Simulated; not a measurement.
Structures of equal composition on the (111) surface of fcc Pd: a pseudomorphic layer of Co in the host's stacking; a pseudomorphic layer of Co in the other hollow. The slabs share one bottom face, and each structure is named by its start. These are constructed structures in small cells; real faces may alloy, dewet or reconstruct in larger ones, and not all known structures of the face are among them. Slabs of six Pd planes under the Co layer, Fermi-Dirac smearing of 0.1 eV. Bottom of the slabs: a bare face, its two planes held. Relaxed from the named starts with such symmetry as they have, on meshes of like density; energies extrapolated to zero smearing; no spin-orbit coupling, no U. Spin-polarised runs, if any, are marked in brackets, and their order is one that fits the cell; the others ran without spin.

Method: PBE (plane waves to 420 eV, PAW).

Order them by energy per 1x1 cell (lowest first) at the level PBE.

a pseudomorphic layer of Co in the host's stacking (0.000 eV [spin, 2.6 μB a cell]), a pseudomorphic layer of Co in the other hollow (0.028 eV [spin, 2.7 μB a cell])
